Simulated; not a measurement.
Zn on the C site in diamond: one set of geometries, relaxed with PBE, evaluated (PAW, plane waves to 420 eV, 500 eV under r2SCAN) with PBE, r2SCAN.

Cell and caveats: 64-site cell; 2×2×2 shifted k-points; start: the C site; charges +1 and −1 were started with a moment of 1 μB (low spin), and a high-spin state at +1 may lie lower; charged states image-corrected; corrections reach 1.0 eV, so highly charged states may be off by several tenths; flagged in the runs: a doubtful potential alignment.

| quantity | PBE | r2SCAN |
|---|---|---|
| host gap (eV) | 4.13 | [?] |
| ε(−1/−2) above the VBM (eV) | 2.64 | [?] |
| largest moment on one atom at charge +1 (μB) | 0.12 | [?] |
| largest moment on one atom at charge −1 (μB) | 0.08 | [?] |

**Question.** Given the lower rungs, what does r2SCAN give?

**Answer.** 
- host gap (eV), r2SCAN: 4.34
- ε(−1/−2) above the VBM (eV), r2SCAN: 2.64
- largest moment on one atom at charge +1 (μB), r2SCAN: 0.14
- largest moment on one atom at charge −1 (μB), r2SCAN: 0.08

The program is an electronic-structure code.
